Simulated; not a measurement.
## Response to strain in KCl

Consider KCl in the rock salt structure (space group Fm-3m, No. 225; a = 6.3814 Å). Axes: x, y, z lie along the cube axes.

Strains are applied to the cell and any free atomic positions relax; under biaxial strain the out-of-plane vector relaxes too.

The values are results of PBE/PAW, no SOC, not measurements.

Candidates:
(a) biaxial strain −0.42 %, plane normal [111], relaxed out of plane
(b) biaxial strain +2.50 %, plane normal [111], relaxed out of plane
(c) biaxial strain −2.50 %, plane normal [111], relaxed out of plane
(d) biaxial strain −1.25 %, plane normal [111], relaxed out of plane
(e) biaxial strain +1.25 %, plane normal [111], relaxed out of plane

Notes on the quantities. in-plane stress: mean in-plane stress (compression positive).

Q: Order them by in-plane stress, highest first.

A: (c) biaxial strain −2.50 %, plane normal [111], relaxed out of plane (+0.7 GPa), (d) biaxial strain −1.25 %, plane normal [111], relaxed out of plane (+0.3 GPa), (a) biaxial strain −0.42 %, plane normal [111], relaxed out of plane (+0.1 GPa), (e) biaxial strain +1.25 %, plane normal [111], relaxed out of plane (-0.3 GPa), (b) biaxial strain +2.50 %, plane normal [111], relaxed out of plane (-0.6 GPa)

No phonon test of stability was made.
